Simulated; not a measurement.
## Sr on the Zr site + O vacancy in monoclinic ZrO2

Level of theory: PBE, PAW (plane waves to 420 eV). A 2×2×2 supercell of 96 sites was used; the energies come from a 2×2×2 shifted sampling of its zone. Sites at the start: the Zr site; O(2,4-fold) 2.17 Å away. Finite-size correction: monopole term and site-potential alignment. Dielectric constants: PBE linear response of the host. A cell of this size leaves errors of a few tenths of an eV.  Spin–orbit coupling is left out. Each state is the lowest found from its start.

Formation energies E_f are given with the Fermi level at the valence-band maximum. Chemical conditions: O-rich (Δμ(O) = 0.00 eV, Δμ(Zr) = -10.26 eV, Δμ(Sr) = -6.18 eV, bounded by SrZrO3 (Pnma); only phases computed here count, gases as isolated molecules at 0 K); Zr-rich (Δμ(O) = -5.13 eV, Δμ(Zr) = 0.00 eV, Δμ(Sr) = -1.05 eV, bounded by SrZrO3 (Pnma); only phases computed here count, gases as isolated molecules at 0 K). Reference phases: O: O2 molecule in a box, Sr: fcc Sr, Zr: hcp Zr.

In at least one state atoms left their starting sites on relaxation (a large move, or an atom on the emptied site), so the name describes the start.

```json
[
 {"charge": "+1*", "moment (μB)": "1.0", "point group": "C1", "largest move off a lattice site (Å)": "1.81", "image correction with alignment (eV)": "–", "E_f, O-rich (eV)": "–", "E_f, Zr-rich (eV)": "–"},
 {"charge": "0", "moment (μB)": "not spin-polarised", "point group": "C1", "largest move off a lattice site (Å)": "1.80", "image correction with alignment (eV)": "0.00", "E_f, O-rich (eV)": "2.67", "E_f, Zr-rich (eV)": "2.67"}
]
```

* At this level the carrier isn't localised at the defect: at charge +1 holes occupy the valence band. Such a state is shallow or no state of the defect, and this cell gives it no level.

Point groups are those of the whole cell at tolerances of 0.03 and 0.1 Å ("near" where only the looser one holds); none is given for unsettled states.

Flagged in the runs: a host whose relaxation on this sampling wasn't shown to rest, a strain field that reaches the edge of the cell.

All states together cost around 2.9 core-hours (rough).
